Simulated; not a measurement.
Antifluorite Li₂S, treated with HSE06 (PAW).

Numerical settings: plane-wave cutoff 520 eV, 8×8×8 k mesh, scalar-relativistic PAW data made under PBE.

Computed at the level's own relaxed cell.

**Question.** What does this level give for the Voigt–Reuss–Hill bulk modulus, elastic constant C11, elastic constant C12 and elastic constant C44?

**Answer.** 
Voigt–Reuss–Hill bulk modulus: 43.0 GPa
elastic constant C11: 88.8 GPa
elastic constant C12: 20.1 GPa
elastic constant C44: 35.5 GPa

Elastic constants are with the ions relaxed.

Computed values are for the static lattice.

The result took around 60 core-minutes (rough).

The program is a code for electronic structure.
